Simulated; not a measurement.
GeS (model structure, started from the WC type, P-6m2, No. 187, 2 atoms in the cell): properties by level of theory

| level (code) | lattice parameter a (Å) | lattice parameter c (Å) | enthalpy of formation (eV/atom) |
|---|---|---|---|
| PBE | 3.649 | 3.524 | -0.030 |
| PBEsol | 3.533 | … | -0.095 |
| PBE-D3(BJ) | … | 3.512 | -0.110 |

Problem. What belongs in the gaps?

Solution. 
- PBEsol, lattice parameter c (Å): 3.499
- PBE-D3(BJ), lattice parameter a (Å): 3.557

Caveats: a distance lies near a switch of the dispersion term, which can move the cell (PBE-D3(BJ)). The program's density-functional and Hartree–Fock values are scalar-relativistic unless marked +SOC, with PAW data made under PBE.

Static lattice: no zero-point or thermal effects.

A model structure was made by putting elements into a prototype or built by hand; it is no filed structure, need not be a known phase, and can be a saddle point held by its symmetry.
